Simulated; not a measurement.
We consider MoSe₂ (R3m, No. 160, 3 atoms in the cell; start mp-7581; a measured phase of this formula has another space group), described by PBEsol (plane waves, PAW).

Settings: plane-wave cutoff 500 eV, 14×14×14 k mesh, gaussian smearing 0.02 eV, no spin polarisation, scalar-relativistic PAW data made under PBE.

Cell (relaxed at this level):

```xyz
3
Lattice="1.6360 0.9445 6.5672 -1.6360 0.9445 6.5672 0.0000 -1.8891 6.5672" Properties=species:S:1:pos:R:3 pbc="T T T"
Mo     0.0000     0.0000    13.1371
Se     0.0000     0.0000     8.2320
Se     0.0000     0.0000     4.9065
```

**Question.** What does this level give for the band gap?

**Answer.** 
- band gap = 0.96 eV (on the SCF k mesh)

Note: the relaxation could not lower the start's symmetry, so the cell can be a saddle point above a distorted one; the cell has widely spaced layers and the level no dispersion term, so their spacing and the moduli can rest on weak binding.

Spin–orbit coupling is not included.

Static lattice: no zero-point or thermal effects.

The result took about 11 core-minutes (a rough figure).

A start named mp-… is a Materials Project structure, which need not be a measured phase.
